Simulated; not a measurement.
## How far PBE and r2SCAN part for hypothetical Fm-3m WSe2, Se → Br

Take WSe₂ (space group Fm-3m, No. 225; a = 6.266 Å; ferromagnetic; a hypothetical phase, not in the database extracts checked) as the base.

(Cell as relaxed with PBE.)

Levels (PAW, earlier PAW set): PBE (420 eV, no spin-orbit coupling); r2SCAN (500 eV, no spin-orbit coupling).

Each level relaxes its own structure.

```csv
base,PBE,r2SCAN
volume per atom,20.50 Å³,20.46 Å³
lattice parameter a,6.266 Å,6.261 Å
band gap,zero,zero
largest site moment,1.29 μB,1.43 μB
```

Now apply this change: full substitution Se → Br, then cell and atoms are relaxed.

| quantity | PBE | r2SCAN |
|---|---|---|
| band gap | 0.60 eV | 1.08 eV |
| volume per atom | 20.75 Å³ | 20.81 Å³ |
| gap character | indirect, K–Γ (36 % along) → Γ–L (82 % along) | indirect, K–Γ (36 % along) → Γ–L (82 % along) |

PBE's band gap lies 0.48 eV below r2SCAN's; PBE's volume per atom lies 0.06 Å³ below r2SCAN's (0.3 %); the two agree on the gap character. Neither level is exact; r2SCAN is the comparison here, not a measurement.

WSe₂'s ferromagnetic state is the one reached from the starting moments; another order could lie lower, and small cells can't hold many antiferromagnetic ones. The WBr2 values are from runs without spin polarisation. Spin-orbit coupling, missing from the scalar runs, can matter with W. Whether these cells are dynamically stable was not tested. As relaxed here, WBr2 is a hypothetical phase, not in the database extracts checked.
